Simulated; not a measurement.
Base system: ZnS in the wurtzite structure (space group P6_3mc, No. 186).

```
ZnS
1.0
    3.84511     0.00000     0.00000
   -1.92255     3.32996     0.00000
    0.00000     0.00000     6.30566
Zn S
2 2
Direct
  0.66667   0.33333   0.99985
  0.33333   0.66667   0.49985
  0.66667   0.33333   0.62535
  0.33333   0.66667   0.12535
```

Cartesian axes are those of the cell as printed.

All numbers come from PBE (PAW; 420 eV plane waves; without spin-orbit coupling).

It is then changed as follows: the cell is compressed by 4.07 % along y with no lateral relaxation; the atoms relax in the strained cell.

Question: Predict the stress tensor and what it implies for the stiffness.

Answer: Stress of the strained cell less that of the base (GPa, compression positive):
```
   2.43    0.00    0.00
   0.00    4.97    0.00
   0.00    0.00    1.75
```

Then −Δσ_ii/ε with ε = -0.0407 gives secant stiffness values (nonlinear terms included at this strain): C22 ≈ 122 GPa, C12 ≈ 60 GPa and C23 ≈ 43 GPa.

As a check, the harmonic strain energy −½ V₀ Δσ:ε is 13 meV/atom; the computed energy rise is 13 meV/atom.

Whether these cells are dynamically stable was not tested.
